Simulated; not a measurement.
Start of a relaxation of fcc Ag (0 0 1) on tetragonal BaTiO3 (1 0 0) (film strained to the substrate, started from cuts of the bulks and a machine-learned relaxation; slabs Ba3Ti4O11 and Ag12, which can lie off the formulas), prepared with a machine-learned potential:

```yaml
crystal:
  lattice:
    - [4.20232, 0.00000, -0.01680]
    - [0.00000, 3.98572, 0.01494]
    - [0.59043, 0.43656, 28.83807]
  atoms:
    - { symbol: Ba, position: [0.99740, 0.99657, 0.12688] }
    - { symbol: Ti, position: [0.52294, 0.49186, 0.06380] }
    - { symbol: O, position: [0.94655, 0.51515, 0.06176] }
    - { symbol: O, position: [0.46824, 0.50680, 0.12965] }
    - { symbol: O, position: [0.46825, 0.03035, 0.05980] }
    - { symbol: Ba, position: [0.97955, 0.98069, 0.26821] }
    - { symbol: Ti, position: [0.50431, 0.48171, 0.19883] }
    - { symbol: O, position: [0.93870, 0.49392, 0.19915] }
    - { symbol: O, position: [0.45215, 0.48642, 0.26943] }
    - { symbol: O, position: [0.45727, 0.00054, 0.19923] }
    - { symbol: Ba, position: [0.96099, 0.96347, 0.40929] }
    - { symbol: Ti, position: [0.48549, 0.47001, 0.33631] }
    - { symbol: O, position: [0.92008, 0.47548, 0.33881] }
    - { symbol: O, position: [0.43241, 0.46838, 0.40942] }
    - { symbol: O, position: [0.43809, 0.97878, 0.33944] }
    - { symbol: Ti, position: [0.47070, 0.44561, 0.47345] }
    - { symbol: O, position: [0.89778, 0.46142, 0.47589] }
    - { symbol: O, position: [0.41577, 0.96840, 0.47928] }
    - { symbol: Ag, position: [0.44544, 0.44317, 0.64512] }
    - { symbol: Ag, position: [0.94563, 0.94300, 0.64563] }
    - { symbol: Ag, position: [0.94911, 0.45333, 0.57408] }
    - { symbol: Ag, position: [0.44861, 0.95333, 0.57316] }
    - { symbol: Ag, position: [0.43371, 0.42156, 0.79287] }
    - { symbol: Ag, position: [0.93369, 0.92145, 0.79292] }
    - { symbol: Ag, position: [0.94000, 0.43200, 0.71945] }
    - { symbol: Ag, position: [0.44000, 0.93203, 0.71940] }
    - { symbol: Ag, position: [0.41891, 0.40168, 0.93827] }
    - { symbol: Ag, position: [0.91810, 0.90059, 0.93804] }
    - { symbol: Ag, position: [0.92675, 0.41135, 0.86650] }
    - { symbol: Ag, position: [0.42660, 0.91172, 0.86649] }
```

Computed with PBE (plane waves to 420 eV, PAW). No spin–orbit coupling; the runs are not spin-polarised. Its k-point mesh 7×8×1, Fermi–Dirac width 0.05 eV.

Held fixed: cell quantities a, b, gamma; free forces relaxed under 0.04 eV/Å.

Q: What does it relax into, and how much energy is released?

A: The energy falls by 0.500 eV, and the end has space group P1.

```yaml
crystal:
  lattice:
    - [4.20204, 0.00056, -0.05086]
    - [0.00081, 3.98408, 0.11532]
    - [0.35140, 1.16773, 27.50528]
  atoms:
    - { symbol: Ba, position: [0.96781, 0.13459, 0.11610] }
    - { symbol: Ti, position: [0.48543, 0.65934, 0.04896] }
    - { symbol: O, position: [0.91099, 0.67471, 0.04634] }
    - { symbol: O, position: [0.43857, 0.63987, 0.11735] }
    - { symbol: O, position: [0.43247, 0.18262, 0.04454] }
    - { symbol: Ba, position: [0.97094, 0.06255, 0.26369] }
    - { symbol: Ti, position: [0.48792, 0.59586, 0.19184] }
    - { symbol: O, position: [0.91877, 0.60121, 0.19086] }
    - { symbol: O, position: [0.44182, 0.56555, 0.26372] }
    - { symbol: O, position: [0.43808, 0.10398, 0.19062] }
    - { symbol: Ba, position: [0.96728, 0.98751, 0.41134] }
    - { symbol: Ti, position: [0.48757, 0.52374, 0.33556] }
    - { symbol: O, position: [0.91844, 0.52911, 0.33653] }
    - { symbol: O, position: [0.43813, 0.49505, 0.40998] }
    - { symbol: O, position: [0.43786, 0.03196, 0.33677] }
    - { symbol: Ti, position: [0.48450, 0.44487, 0.47841] }
    - { symbol: O, position: [0.91019, 0.45942, 0.48105] }
    - { symbol: O, position: [0.43191, 0.96623, 0.48282] }
    - { symbol: Ag, position: [0.45127, 0.36550, 0.64674] }
    - { symbol: Ag, position: [0.95038, 0.86505, 0.64786] }
    - { symbol: Ag, position: [0.95435, 0.40309, 0.57164] }
    - { symbol: Ag, position: [0.45000, 0.90120, 0.57164] }
    - { symbol: Ag, position: [0.45055, 0.28797, 0.80244] }
    - { symbol: Ag, position: [0.95068, 0.78768, 0.80255] }
    - { symbol: Ag, position: [0.95063, 0.32659, 0.72479] }
    - { symbol: Ag, position: [0.45051, 0.82672, 0.72495] }
    - { symbol: Ag, position: [0.44986, 0.20958, 0.95575] }
    - { symbol: Ag, position: [0.95446, 0.71147, 0.95561] }
    - { symbol: Ag, position: [0.95045, 0.24929, 0.87948] }
    - { symbol: Ag, position: [0.45140, 0.74850, 0.88063] }
```
